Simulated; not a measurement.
Pair distribution function (Al-Al) of composition TiAl, cell Ti24Al24, first heated far above this temperature, then brought to it [in the run: it was liquid; mean temperature 2132 K (target 2160 K); density 3.20 g/cm³; mean pressure -0.6 GPa against a target of 0; one k-point, which a denser mesh shifts by 0.0 GPa in pressure and 0.04 eV/Å in forces], from MD at 2132 K. The numbers are results of PBE (plane waves, PAW), not measurements. Volume per atom 19.40 Å³, mean pressure -0.6 GPa.

```
r (Å) | g(r)
     1.74 |  0.00
     1.82 |  0.00
     1.90 |  0.00
     1.98 |  0.00
     2.06 |  0.01
     2.14 |  0.03
     2.22 | # 0.08
     2.30 | #### 0.26
     2.38 | ######### 0.67
     2.46 | ################ 1.17
     2.54 | ###################### 1.56
     2.62 | ########################## 1.88
     2.70 | ############################## 2.14
     2.78 | ############################# 2.04
     2.86 | ########################## 1.84
     2.94 | ########################## 1.82
     3.02 | ###################### 1.56
     3.10 | ################### 1.33
     3.18 | ################# 1.19
     3.26 | ################ 1.13
     3.34 | ############ 0.89
     3.42 | ############ 0.83
     3.50 | ########### 0.77
     3.58 | ######### 0.67
     3.66 | ######## 0.56
     3.74 | ######### 0.65
     3.82 | ######### 0.63
     3.90 | ######### 0.63
     3.98 | ########## 0.74
     4.06 | ######### 0.65
     4.14 | ########## 0.74
     4.22 | ########## 0.75
     4.30 | ########### 0.81
     4.38 | ############# 0.91
     4.46 | ############ 0.84
     4.54 | ############## 0.98
     4.62 | ############### 1.04
     4.70 | ############### 1.08
     4.78 | ################ 1.15
     4.86 | ################ 1.12
```

Problem. From the above, determine where the first shell ends and the number of neighbours in it.

Solution. first minimum near 3.8 Å (g about 0.63 there; the minimum is broad, and the single lower point of 0.56 at 3.66 Å is taken as scatter); 5.3 Al round each Al in the shell, from n = 4πρ∫r²g(r)dr, with ρ the number density of Al alone, half that of all atoms.
